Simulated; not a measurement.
This input is the reference run, CaF2 in the fluorite structure (space group Fm-3m, No. 225), computed with PBE/PAW, spin-orbit coupling left out:

Input:
```yaml
crystal:
  lattice:
    - [0, 2.7553889187, 2.7553889187]
    - [2.7553889187, 0, 2.7553889187]
    - [2.7553889187, 2.7553889187, 0]
  atoms:
    - { symbol: Ca, position: [0, 0, 0] }
    - { symbol: F, position: [0.25, 0.25, 0.25] }
    - { symbol: F, position: [0.75, 0.75, 0.75] }
basis: { ecutwfc: 420, ecutrho_ratio: 4, xc_grid: 2, fft_grid_basis: typed }
kpoints: { mp_grid: { grid: [10, 10, 10] } }
hamiltonian:
  xc: pbe
  dispersion: none
  pseudopotentials: { kind: paw }
scf: { occupations: { method: fermi_dirac, width: 0.05 }, convergence: { dr2_threshold: 0.0000000003 } }
output: { forces: true, stress: true }
```

### Question
Write the input for this change: a free-standing slab of 1 layer (3 atoms, 3 a layer) is cut normal to [111], with 15 Å of vacuum and the in-plane cell held at bulk.

### Answer
Input:
```yaml
crystal:
  lattice:
    - [3.8967083784, 0, 0]
    - [1.9483541892, 3.3746484469, 0]
    - [0, 0, 16.5908245339]
  atoms:
    - { symbol: F, position: [0.6666666667, 0.1666666667, 0.4520570985] }
    - { symbol: Ca, position: [0.3333333333, -0.1666666667, 0.5] }
    - { symbol: F, position: [1, 0.5, 0.5479429015] }
basis: { ecutwfc: 420, ecutrho_ratio: 4, xc_grid: 2, fft_grid_basis: typed }
kpoints: { mp_grid: { grid: [10, 10, 1] } }
hamiltonian:
  xc: pbe
  dispersion: none
  pseudopotentials: { kind: paw }
scf: { occupations: { method: fermi_dirac, width: 0.05 }, convergence: { dr2_threshold: 0.0000000003 } }
relax: { f_tol: 0.01, max_steps: 50 }
output: { forces: true, stress: true }
checkpoint: { write: state.ck, write_every: 1000 }
```
This is the input that was run; other choices of cell and start would serve too.

Stability against distortions was not tested.
